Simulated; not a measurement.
**Element substitutions in Ti**

The parent structure is Ti in the hcp (Mg type) structure (space group P6_3/mmc, No. 194; a = 2.936 Å, c = 4.636 Å).

Each row replaces one element on all its sites; cell and atoms are relaxed.

The values are results of r2SCAN, no spin-orbit coupling, not measurements.

```tsv
variant	c/a ratio	shortest interatomic distance	density
base	1.579	5.427 bohr	4.59 g/cm³
Ti → Zr	1.587	6.019 bohr	6.45 g/cm³
Ti → Sc	(withheld)	(withheld)	(withheld)
Ti → Hf	1.578	(withheld)	13.26 g/cm³
```

### Question
Some entries are withheld; estimate them.

### Answer

- Ti → Sc, c/a ratio: 1.559
- Ti → Sc, shortest interatomic distance: 6.104 bohr
- Ti → Sc, density: 3.00 g/cm³
- Ti → Hf, shortest interatomic distance: 5.909 bohr

No phonon test of stability was made. All final runs are without spin polarisation.
